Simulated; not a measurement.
An input (r2SCAN (plane waves to 500 eV, PAW, no spin-orbit coupling)):

Input:
```yaml
crystal:
  lattice:
    - [-3.1506078768, 3.1506078768, 3.1506078768]
    - [3.1506078768, -3.1506078768, 3.1506078768]
    - [4.7259118152, 4.7259118152, -1.5753039384]
  atoms:
    - { symbol: Mo, position: [0, 0, 0] }
    - { symbol: Mo, position: [0, 0.5, 0] }
    - { symbol: Mo, position: [0.5, 1, 0] }
    - { symbol: Mo, position: [0.5, 0.5, 0] }
    - { symbol: Mo, position: [0.3333333333, 0.3333333333, 0.3333333333] }
    - { symbol: Mo, position: [0.1666666667, 0.1666666667, 0.6666666667] }
    - { symbol: Mo, position: [0.3333333333, 0.8333333333, 0.3333333333] }
    - { symbol: Mo, position: [0.1666666667, 0.6666666667, 0.6666666667] }
    - { symbol: Mo, position: [0.8333333333, 0.3333333333, 0.3333333333] }
    - { symbol: Mo, position: [0.6666666667, 0.1666666667, 0.6666666667] }
    - { symbol: Mo, position: [0.8333333333, 0.8333333333, 0.3333333333] }
    - { symbol: Mo, position: [0.6666666667, 0.6666666667, 0.6666666667] }
    - { symbol: Li, position: [0, 0.0833333333, 0.25] }
basis: { ecutwfc: 500, ecutrho_ratio: 4, xc_grid: 4, fft_grid_basis: typed }
kpoints: { mp_grid: { grid: [7, 7, 5] } }
hamiltonian:
  xc: r2scan
  dispersion: none
  pseudopotentials: { kind: paw }
scf: { occupations: { method: fermi_dirac, width: 0.05 }, convergence: { dr2_threshold: 0.0000000013 } }
relax: { f_tol: 0.02, max_steps: 45 }
output: { forces: true, stress: true }
checkpoint: { write: state.ck, write_every: 1000 }
```

Problem. Which symmetry and how many k-points will the program report, and about how many plane waves at Γ?

Solution. Space group P1 (ITA 1) with 1 operations, k-points 123 of 245, and 4721 plane waves at Γ.

Problem. And the final pressure?

Solution. 16.98 GPa (compression positive).

The cell is small, so the values are those of an ordered compound at a high defect concentration; dilute-limit values will differ. The Li atom started off the symmetric site (space group P1), and the relaxation, with the cell held fixed, ended in C2/m. The final runs are not spin-polarised. The cell was made from Mo in the bcc (W type) structure (space group Im-3m, No. 229) by this change: Li interstitial (started 1.59 Å from the nearest host atom). The defect cell is not spin-polarised.
